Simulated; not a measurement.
Cell and atoms of amorphous Si18B6O45:

```
CELL_PARAMETERS angstrom
      9.77793     0.00000     0.00000
      0.00000     9.77793     0.00000
      0.00000     0.00000     9.77793
ATOMIC_POSITIONS crystal
  Si 0.89188 0.63023 0.03413
  Si 0.47189 0.24269 0.31540
  Si 0.17922 0.27474 0.33369
  Si 0.08099 0.82914 0.56762
  Si 0.65856 0.35440 0.55370
  Si 0.82621 0.97078 0.44224
  Si 0.81802 0.35397 0.04250
  Si 0.95003 0.25786 0.54569
  Si 0.50762 0.17637 0.77372
  Si 0.34471 0.85297 0.96614
  Si 0.07717 0.23595 0.12164
  Si 0.28800 0.74389 0.35009
  Si 0.32410 0.98234 0.66628
  Si 0.18922 0.63340 0.08125
  Si 0.74673 0.98862 0.86837
  Si 0.52371 0.34239 0.02261
  Si 0.74718 0.86213 0.16432
  Si 0.97538 0.22328 0.85075
  B  0.39143 0.98194 0.21508
  B  0.62574 0.63299 0.54099
  B  0.57577 0.87083 0.57281
  B  0.43633 0.59311 0.97433
  B  0.57420 0.70536 0.32408
  B  0.90203 0.76725 0.78130
  O  0.59970 0.50555 0.58667
  O  0.19957 0.78789 0.01623
  O  0.61310 0.26888 0.68728
  O  0.39556 0.96922 0.07492
  O  0.44471 0.24987 0.90948
  O  0.88393 0.11731 0.49026
  O  0.53977 0.49967 0.96581
  O  0.71288 0.93536 0.02085
  O  0.60028 0.28567 0.41220
  O  0.37237 0.14060 0.68283
  O  0.89501 0.36341 0.89347
  O  0.01976 0.75136 0.70416
  O  0.79488 0.97164 0.27891
  O  0.67494 0.27379 0.03164
  O  0.59876 0.74105 0.62454
  O  0.91377 0.26369 0.14446
  O  0.04474 0.56863 0.04113
  O  0.87446 0.75815 0.13842
  O  0.16223 0.36643 0.19129
  O  0.67541 0.65657 0.40823
  O  0.13117 0.13264 0.24650
  O  0.33027 0.27471 0.39961
  O  0.19505 0.73451 0.48922
  O  0.60530 0.78320 0.21196
  O  0.07020 0.31753 0.44931
  O  0.16934 0.96843 0.60461
  O  0.47228 0.08151 0.27498
  O  0.67738 0.94793 0.51581
  O  0.59980 0.03931 0.80772
  O  0.32070 0.91706 0.81772
  O  0.82478 0.36729 0.55021
  O  0.45924 0.72977 0.95253
  O  0.31006 0.54228 0.01096
  O  0.20499 0.64697 0.24505
  O  0.46415 0.33669 0.17747
  O  0.86570 0.10269 0.87619
  O  0.86387 0.67179 0.87636
  O  0.44159 0.91324 0.57032
  O  0.02350 0.23408 0.69402
  O  0.81751 0.87834 0.76394
  O  0.31112 0.89953 0.29621
  O  0.79211 0.51011 0.09208
  O  0.94820 0.86070 0.47221
  O  0.10289 0.19945 0.96042
  O  0.44153 0.67726 0.36446
```

Methods: PBE, scalar-relativistic without spin-orbit coupling; r2SCAN, scalar-relativistic without spin-orbit coupling; HSE06, scalar-relativistic without spin-orbit coupling. Neutral PBE cell, which sets geometry, pressure and energy: sampling: a 2×2×2 Γ-centred mesh; Fermi-Dirac width 0.02 eV; no spin polarisation. Exact exchange is cut at the faces of this 10 Å cell, which leaves hybrid gaps a finite-size error.

Preparation: random packing, a CHGNet melt and quench, and a DFT relaxation. O atoms were pushed apart under 1.9 Å during the dynamics, to hinder bonds among them. The hot cell started wider than the set density and was brought back towards it in steps. It is the lowest in DFT energy of 2 quenches. It is a model cell: composition and starting density were chosen by hand, and all elements were melted together. No dispersion term was used. Its density started from a set value of 2.29 and ended at 2.29 g/cm³. Cooling (nominally 180 K/ps over its main leg) ran many orders faster than in experiment, which tends to leave more defects and strain. Values belong to this one cell and scatter from quench to quench. The volume was held where the preparation left it.

Question: Give the pressure, the energy against reference phases and the spacing of the highest filled and lowest empty levels.

Answer: 
The pressure on a 2×2×2 Γ-centred mesh is 27.1 kbar and the largest force and stress component on that mesh (the relaxation ran on the zone centre alone) comes out as 0.02 eV/Å and 4.1 GPa. The energy relative to alpha cristobalite + B2O3 (P3_121) (lowest mix at this level among the phases computed, not always the ambient ones) comes out as 0.090 eV/atom and the gap on a 2×2×2 Γ-centred mesh (PBE) is 5.50 eV. The gap at the zone centre (PBE) is 5.52 eV. The gap at the zone centre (r2SCAN) comes out as 6.19 eV, the gap at the zone centre (HSE06) is 7.35 eV and the distance between the nearest levels spread over more than a fifth of the atoms or a third of the atoms of their main element (six at least) (PBE, zone centre) comes out as 5.52 eV.

Question: At PBE and the zone centre, how localised are the states just below and above the Fermi level (participation number: the atoms over which a state spreads)?

Answer: The highest filled state is spread over 14.4 atoms' worth, largest on O43, with weights by element (charge in smoothed Voronoi cells) O 0.96, Si 0.03, B 0.01. The lowest empty state is spread over 59.2 atoms' worth, largest on O68, with weights by element (charge in smoothed Voronoi cells) O 0.72, Si 0.23, B 0.05.

Neighbours within Si-Si 2.60 Å, Si-B 2.28 Å, Si-O 1.88 Å, B-B 1.97 Å, B-O 1.62 Å, O-O 1.58 Å count as bonded. Two cations that share two anions don't count as bonded, nor two that share one unless they lie closer than Si-Si 2.38 Å, Si-B 2.09 Å, B-B 1.80 Å.

Added carriers, by PBE, scalar-relativistic without spin-orbit coupling on the zone centre alone. Charged cells keep the cell fixed and stand in a uniform background, with no image correction, at a width of 0.01 eV; where the count is odd the moment is locked at 1 μB, unless the neutral cell bore moments. Each starts from the undistorted neutral geometry alone. PBE's self-interaction favours spread-out carriers, so it can miss traps that a hybrid finds.

Question: What happens at PBE when the cell takes an extra electron and the atoms relax?

Answer: Relaxation lowers the charged cell by 0.03 eV. The largest moves are Si11 0.06 Å, O45 0.06 Å, O49 0.05 Å, O68 0.05 Å. The level that holds the added charge spreads over 57.8 atoms' worth, most on O68 (weight 0.04): a carrier spread over the cell. No bond crosses its cut-off with a change of over 0.15 Å. Made neutral again at that geometry, the cell lies +0.03 eV from the neutral start.

Question: What happens at PBE when the cell takes a hole and the atoms relax?

Answer: Relaxation lowers the charged cell by 0.08 eV. The largest moves are O64 0.15 Å, O60 0.14 Å, O61 0.10 Å, O49 0.09 Å. The level that was emptied spreads over 20.0 atoms' worth, most on O61 (weight 0.10): a carrier spread over the cell. No bond crosses its cut-off with a change of over 0.15 Å. Made neutral again at that geometry, the cell lies +0.10 eV from the neutral start.
